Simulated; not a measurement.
**A self-consistent single point of the (100) slab of SnO2 (cut from a parent of space group no. 136; 12 atoms in the cell) with the unnamed code**

Method: PBE (plane waves, PAW; the unnamed code).

The input file:

Unnamed-code input:
```yaml
crystal:
  lattice:
    - [4.725780, 0.000000, 0.000000]
    - [0.000000, 3.180430, 0.000000]
    - [0.000000, 0.000000, 22.912893]
  atoms:
    - { symbol: Sn, position_ang: [0.000000, 0.000000, 10.274989] }
    - { symbol: Sn, position_ang: [2.362890, 1.590215, 7.912097] }
    - { symbol: O, position_ang: [1.450814, 0.000000, 7.000003] }
    - { symbol: O, position_ang: [0.912076, 1.590215, 9.362895] }
    - { symbol: O, position_ang: [3.813704, 1.590215, 11.187083] }
    - { symbol: O, position_ang: [3.274966, 0.000000, 8.824213] }
    - { symbol: Sn, position_ang: [0.000000, 0.000000, 15.000796] }
    - { symbol: Sn, position_ang: [2.362890, 1.590215, 12.637904] }
    - { symbol: O, position_ang: [1.450814, 0.000000, 11.725810] }
    - { symbol: O, position_ang: [0.912076, 1.590215, 14.088680] }
    - { symbol: O, position_ang: [3.813704, 1.590215, 15.912890] }
    - { symbol: O, position_ang: [3.274966, 0.000000, 13.549998] }
basis:
  ecutwfc: 420.0
kpoints:
  mp_grid:
    grid: [3, 5, 1]
hamiltonian:
  xc: pbe
  pseudopotentials:
    kind: paw
scf:
  occupations:
    method: fermi_dirac
    width: 0.01
output:
  forces: true
  eigenvalues: true
  stress: true
```

Output, abridged:

```
WARN dft: RAYON_NUM_THREADS=1 ignored (pool sized by the plan → 1); use --threads N
Pseudopotentials: kind: paw
Pseudopotential: Sn, paw, valence charge 14
Pseudopotential: O, paw, valence charge 6
Crystal: 12 atoms, lattice volume = 344.381 Å³
Basis set: ecut = 420 eV, 6777 PW (Γ), exchange–correlation on 64×48×320 points (8 copies of the dense FFT grid, shifted against one another)
Bands: 64, of which v1, the nominal top of the filled ones, is band 52 counted from 1 (51 counted from 0)
Symmetry: 4 space group operations
Space group: Pmn21 (ITA 31), of the structure as read, at distance tolerance 7.0e-5 Å
k-points: 6 of 15 (time reversal used)
Initial density: superposition of atomic densities (neutral atoms: chi_scale 0, normalization atom), corrected by the library's trained network
Initial wavefunctions: pseudopotential atomic-orbital guess
Eigensolver: davidson
Functional: x = pbe(κ = 0.804, μ = 0.2195149727645171), c = pbe(β = 0.06672455060314922)
SCF iter   1: F=—  HF=-28633.145652 eV  |F-HF|=—  |Δ(HF+E_count)|=         —  Δρ=1.66e-3  dr2=5.58e-3  ethr=1.77e-3  ⟨swp⟩=8.2  Hψ=1771  notcnv=0  defer=6
all-band conjugate gradients solve this SCF's bands
preconditioner: auto → Resta (q_TF=auto, 2.235 Å⁻¹)
SCF iter   2: F=—  HF=-28633.148579 eV  |F-HF|=—  |Δ(HF+E_count)|=   2.93e-3  Δρ=7.98e-4  dr2=1.19e-3  ethr=5.36e-6  ⟨swp⟩=3.5  Hψ=896  notcnv=0  defer=48
SCF iter   3: F=—  HF=-28633.149631 eV  |F-HF|=—  |Δ(HF+E_count)|=   1.05e-3  Δρ=5.67e-4  dr2=1.13e-3  ethr=1.14e-6  ⟨swp⟩=2.2  Hψ=650  notcnv=0  defer=48
SCF iter   4: F=—  HF=-28633.149476 eV  |F-HF|=—  |Δ(HF+E_count)|=   1.55e-4  Δρ=1.41e-4  dr2=6.28e-5  ethr=1.08e-6  ⟨swp⟩=2.0  Hψ=517  notcnv=0  defer=48
SCF iter   5: F=—  HF=-28633.149504 eV  |F-HF|=—  |Δ(HF+E_count)|=   2.85e-5  Δρ=7.17e-5  dr2=1.41e-5  ethr=6.04e-8  ⟨swp⟩=2.7  Hψ=609  notcnv=0  defer=48
SCF iter   6: F=—  HF=-28633.149509 eV  |F-HF|=—  |Δ(HF+E_count)|=   4.98e-6  Δρ=2.11e-5  dr2=1.09e-6  ethr=1.36e-8  ⟨swp⟩=2.0  Hψ=473  notcnv=0  defer=48
SCF iter   7: F=—  HF=-28633.149510 eV  |F-HF|=—  |Δ(HF+E_count)|=   1.01e-6  Δρ=1.02e-5  dr2=2.70e-7  ethr=1.05e-9  ⟨swp⟩=2.3  Hψ=635  notcnv=0  defer=48
SCF iter   8: F=-28633.149511 eV  HF=-28633.149511 eV  |F-HF|=7.45e-8  |Δ(HF+E_count)|=   1.58e-7  Δρ=3.55e-6  dr2=2.84e-8  ethr=9.62e-11  ⟨swp⟩=19.3  Hψ=2176  notcnv=0
SCF 1 converged in 8 iterations: F = -28633.149511 eV  dr2 = 2.84e-8
SCF converged after 8 iterations
Free energy (F): -28633.149511 eV
Harris-Foulkes:  -28633.149511 eV  (|F-HF|=7.45e-8)
Internal energy: -28633.149511 eV  (E = F + TS)
E sigma→0 (E₀):  -28633.149511 eV
Fermi energy:    0.366162 eV
--- Per-component energies (eV) ---
  E_band       = -1247.550984
  E_kinetic    = 2161.307593
  E_local      = -91641.922005  (includes V_loc(G=0)·N_el)
  E_nonlocal   = 268.183714
  E_hartree    = 45432.344566
  E_xc         = -2108.759519
  E_vxc        = -1125.794271  (∫ρ·V_xc dr)
  E_paw        = -17853.915448  (= ΣΔE_a)
  E_vpaw       = -1774.026429  (= ΣTr[D̂ρ^β])
  E_aug_tail   = 0.019701  (compensation charges beyond the density's cutoff)
  E_ewald      = 35109.591888
  E_smearing   = -0.000000  (= −TS)
  E_closure    = 0.000000  (closes the sum)
  Σ components = -28633.149511   (vs F -28633.149511, Δ=0.00e0)
--- Forces (eV/Å), atoms counted from 1 ---
  atom   1  Sn     0.34000373    -0.00000000     0.00892499
  atom   2  Sn    -2.07525833     0.00000000    -0.91071404
  atom   3  O      0.88354756     0.00000000    -0.36105766
  atom   4  O      0.14748473    -0.00000000    -0.02559950
  atom   5  O     -0.25952715     0.00000000     0.16515621
  atom   6  O      0.96375460    -0.00000000     0.11171855
  atom   7  Sn    -2.07525833     0.00000000     0.91071404
  atom   8  Sn     0.34000373    -0.00000000    -0.00892499
  atom   9  O     -0.25952715     0.00000000    -0.16515621
  atom  10  O      0.96375460    -0.00000000    -0.11171855
  atom  11  O      0.88354756     0.00000000     0.36105766
  atom  12  O      0.14748473    -0.00000000     0.02559950
  max |Σ_I F_I| component: 1.03e-5 eV/Å
--- Stress (GPa, compression-positive) ---
        3.827545       0.000000      -0.000000
        0.000000       2.271060       0.000000
       -0.000000       0.000000       4.222537
  P = ⅓ Tr σ = 3.4404 GPa (34.404 kbar)
  The stress holds the Pulay correction. Without it, at fixed plane waves, as pw.x and ABINIT print it: P = 3.0906 GPa
--- Band table (eV; the first three rows and the last of 6) ---
  k-point 0: bands = ["-21.5247", "-21.3238", "-21.0302", "-20.8261", "-20.4824", "-20.4608", "-20.4591", "-20.4583", "-20.4229", "-20.4165", "-20.4160", "-20.4150", "-20.4082", "-20.3925", "-20.3095", "-20.3063", "-20.3060", "-20.2654", "-20.2198", [...]
  k-point 1: bands = ["-21.3674", "-21.2252", "-21.0019", "-20.7998", "-20.7429", "-20.7282", "-20.6608", "-20.5902", "-20.4101", "-20.4088", "-20.3985", "-20.3858", "-20.3535", "-20.3486", "-20.3448", "-20.3419", "-20.2995", "-20.2663", "-20.2571", [...]
  k-point 2: bands = ["-21.3908", "-21.3843", "-21.2410", "-21.2099", "-20.8260", "-20.6634", "-20.5456", "-20.5268", "-20.4047", "-20.4031", "-20.3957", "-20.3956", "-20.3253", "-20.3240", "-20.2771", "-20.2641", "-20.2507", "-20.2341", "-20.1968", [...]
  k-point 5: bands = ["-21.3998", "-21.3782", "-21.2378", "-21.2237", "-20.7589", "-20.7451", "-20.5954", "-20.5222", "-20.4045", "-20.4027", "-20.3928", "-20.3926", "-20.3286", "-20.3256", "-20.2725", "-20.2656", "-20.2426", "-20.2369", "-20.1969", [...]
```

The run converged in 8 iterations.

The starting cell has typed, rounded lattice constants, without a prior relaxation at this level. The slab is cut from that crystal, and its faces are unrelaxed. Its lattice was rescaled by up to half a per cent. Spin polarisation is off, though cut faces can carry moments; a gap of a slab can lie between surface states. Forces in this geometry exceed 1 eV/Å.
